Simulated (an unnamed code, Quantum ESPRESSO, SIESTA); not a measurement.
ZnGe3 (Pm-3m at the first geometry, P1 once the atoms are moved; 4 atoms in the cell) computed with different codes at matched settings

Self-consistent single point, at a second geometry (atoms moved at random). First geometry:

```yaml
crystal:
  lattice:
    - [4.22236, 0.00000, 0.00000]
    - [0.00000, 4.22236, 0.00000]
    - [0.00000, 0.00000, 4.22236]
  atoms:
    - { symbol: Zn, position: [0.00000, 0.00000, 0.00000] }
    - { symbol: Ge, position: [0.00000, 0.50000, 0.50000] }
    - { symbol: Ge, position: [0.50000, 0.00000, 0.50000] }
    - { symbol: Ge, position: [0.50000, 0.50000, 0.00000] }
```

Second geometry:
```
CELL_PARAMETERS angstrom
      4.22236     0.00000     0.00000
      0.00000     4.22236     0.00000
      0.00000     0.00000     4.22236
ATOMIC_POSITIONS crystal
  Zn 0.00378 0.00438 0.00496
  Ge 0.00971 0.50419 0.50175
  Ge 0.49421 0.99643 0.48697
  Ge 0.49230 0.49500 0.00632
```

Shared settings, as the unnamed code writes them: kpoints.mp_grid.grid = 10 10 10; scf.occupations.method = gaussian; scf.occupations.width = 0.136 eV. Potentials and cutoffs stand in the table.

```csv
code,model,ΔF from the first geometry (meV/atom),pressure (GPa),largest force (eV/Å),cutoff
SIESTA,"GGA PBEsol, numerical atomic orbitals DZP, PseudoDojo PBEsol standard norm-conserving potentials (rewritten from UPF to PSML)",4.6,-1.39,0.274,grid 350 Ry
Quantum ESPRESSO,"PBEsol, PSlibrary ultrasoft (PBE) pseudopotentials",1.5,-4.39,0.136,50 Ry
unnamed code,"PBEsol, PAW files made with PBE",1.3,-4.06,0.131,420 eV
```

Size of the force on each atom (eV/Å): Sizes of forces hide their directions.

```tsv
code	Zn1	Ge2	Ge3	Ge4
SIESTA	0.162	0.274	0.254	0.273
Quantum ESPRESSO	0.136	0.116	0.097	0.092
unnamed code	0.131	0.108	0.088	0.081
```

The spread over the programs that give each value: ΔF from the first geometry within 3.3 meV/atom; pressure within 3.00 GPa; largest force within 0.143 eV/Å.

SIESTA uses small atom-centred bases, whose incompleteness enters pressures, forces and empty levels differently from a plane-wave cutoff. Its energies and forces also shift as atoms move against its real-space grid (the egg-box effect). The grid was not converged here, so SIESTA's larger forces and ΔF may be partly or mostly this artefact. The unnamed code's pressure is given at a fixed set of plane waves, as the other plane-wave codes print theirs; with its correction for the finite basis it is -4.01 GPa. In the pressure, SIESTA (by 2.84) lies more than 1 GPa from the median of the plane-wave programs. In the force vectors, SIESTA (by 0.199) lies more than 0.08 eV/Å from the median of the plane-wave programs.

The starting cell comes from a database of computed structures (which also holds hypothetical and non-ambient phases and stackings), without a prior relaxation at this level. For this run, on top of that: atoms moved at random.

Left out of this page: CP2K (unsound by tests on forces, stress, charge or solver warnings).

Keys are those of the unnamed code.
